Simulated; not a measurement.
A periodic cell of AlN (wurtzite) whose third vector is tilted, so that it holds one planar fault; atoms relaxed along the normal.

```xyz
24
Lattice="3.1302 0.0000 0.0000 1.5651 5.7037 0.0000 0.7825 -2.0265 14.3104" Properties=species:S:1:pos:R:3 pbc="T T T"
Al     0.0000    26.4962    13.5679
N      3.1302     5.8016     0.7697
Al     3.1302     7.4861     1.5208
N      0.0000     2.7351     0.9122
Al     0.0000     4.4196     1.9178
N      3.1302    10.2169     2.9995
Al     3.1302    11.9015     3.8655
N      0.0000     7.1504     3.3899
Al     0.0000     8.8349     4.2757
N      3.1302    14.6323     5.3445
Al     3.1302    16.3168     6.2189
N      0.0000    11.5657     5.7368
Al     0.0000    13.2502     6.6177
N      3.1302    19.0476     7.6884
Al     3.1302    20.7321     8.5664
N      0.0000    15.9810     8.0877
Al     0.0000    17.6655     8.9645
N      3.1302    23.4629    10.0339
Al     3.1302    25.1474    10.9175
N      0.0000    20.3963    10.4364
Al     0.0000    22.0808    11.3090
N      3.1302    27.8782    12.3901
Al     3.1302    29.5627    13.4167
N      0.0000    24.8116    12.7771
```

k-points: Γ-centred 9×5×2 mesh; occupations: Fermi-Dirac, 0.050 eV; spin polarisation not allowed. Spin-orbit coupling is left out.

Q: By how much is the crystal slipped, and what fault energy does PBE give against the unslipped cell?

A: On the pyramidal I {10-11} plane the upper crystal moved by 9/12 of 1/3<11-20>, a shift of (2.35, 0.00) Å; the fault energy is 2030 mJ/m² at the held height of the stack.
